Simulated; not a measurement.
One structure in several materials: (110) film, 5 layers, bare. Model cells with vacuum, each cut from its own PBE crystal and relaxed in the symmetry of the start; in-plane lattice held, smallest surface cell. Spin was allowed only where a name says so.

Candidates: AlAs (zinc blende); AlP (zinc blende); AlSb (zinc blende); ZnTe (zinc blende). No spin-orbit coupling.

Problem. Order them by gap (lowest first) at the level the program with PBE.

Solution. AlSb (zinc blende) (0.58 eV), AlAs (zinc blende) (0.82 eV), AlP (zinc blende) (1.1 eV), ZnTe (zinc blende) (1.6 eV)
